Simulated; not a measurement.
Subject: the formation energy of the neutral 2 B_i in La5Ge3 (P6₃/mcm). Reaction: 2 B (R-3m) + 2 La5Ge3 (P6₃/mcm) → cell A.

Cell A: a supercell of 16 sites of La5Ge3 (P6₃/mcm) with two times B off the lattice sites (6 La at 2.76 Å); the closest two of these centres are 3.5 Å apart; the host is a cell from a database of computed structures that this text hasn't matched to a measured one; spin state with PBE: run without spin, k-point mesh 4×4×5.
```yaml
crystal:
  lattice:
    - [9.03412, 0.00000, 0.00000]
    - [-4.51706, 7.82378, 0.00000]
    - [0.00000, 0.00000, 6.92979]
  atoms:
    - { symbol: La, position: [0.00000, 0.76264, 0.25000] }
    - { symbol: La, position: [0.00000, 0.23736, 0.75000] }
    - { symbol: La, position: [0.23736, 0.00000, 0.75000] }
    - { symbol: La, position: [0.76264, 0.00000, 0.25000] }
    - { symbol: La, position: [0.23736, 0.23736, 0.25000] }
    - { symbol: La, position: [0.76264, 0.76264, 0.75000] }
    - { symbol: La, position: [0.66667, 0.33333, 0.00000] }
    - { symbol: La, position: [0.33333, 0.66667, 0.00000] }
    - { symbol: La, position: [0.33333, 0.66667, 0.50000] }
    - { symbol: La, position: [0.66667, 0.33333, 0.50000] }
    - { symbol: Ge, position: [0.00000, 0.40395, 0.25000] }
    - { symbol: Ge, position: [0.00000, 0.59605, 0.75000] }
    - { symbol: Ge, position: [0.59605, 0.00000, 0.75000] }
    - { symbol: Ge, position: [0.40395, 0.00000, 0.25000] }
    - { symbol: Ge, position: [0.59605, 0.59605, 0.25000] }
    - { symbol: Ge, position: [0.40395, 0.40395, 0.75000] }
    - { symbol: B, position: [0.00000, 0.00000, 0.00000] }
    - { symbol: B, position: [0.00000, 0.00000, 0.50000] }
```

Reference: B (R-3m), 12 atoms in the cell, k-point mesh 8×8×8 on the run's own vectors. Conventional cell: a = 4.898 Å, b = 4.898 Å, c = 12.546 Å, α = 90.00°, β = 90.00°, γ = 120.00°.

Reference: La5Ge3 (P6₃/mcm), 16 atoms in the cell, a perfect crystal on lattice vectors that match the other cells'; this is a cell from a database of computed structures that this text hasn't matched to a measured one, k-point mesh 4×4×5 on the run's own vectors.

Plane-wave PAW calculations with the program, its PAW set soft_1, cutoff 420 eV. The structures are at rest with PBE, within the held lattices. Neutral cells; Fermi-Dirac smearing of at most 0.05 eV in the solids, energies taken to zero width. A dispersion term (D3(BJ), or D4 for r2SCAN) was computed beside these levels and is taken off wherever the name lacks it. Static lattices, no vibrational contributions. The structures are the rest points that the relaxations reached, not proven lowest. Spin-orbit coupling is left out. Values are for these cell sizes. The cell is small for its defects, so this is an ordered compound on the host's lattice rather than an isolated defect. The value holds for the reservoirs listed; other chemical potentials shift it. Cell A has symmetry P6₃/mcm and got no random move, so less symmetric positions, which may lie lower, weren't tried.

Question: What is the computed value (PBE)?

Answer: 1.86 eV, for 2 B (R-3m) + 2 La5Ge3 (P6₃/mcm) → cell A.
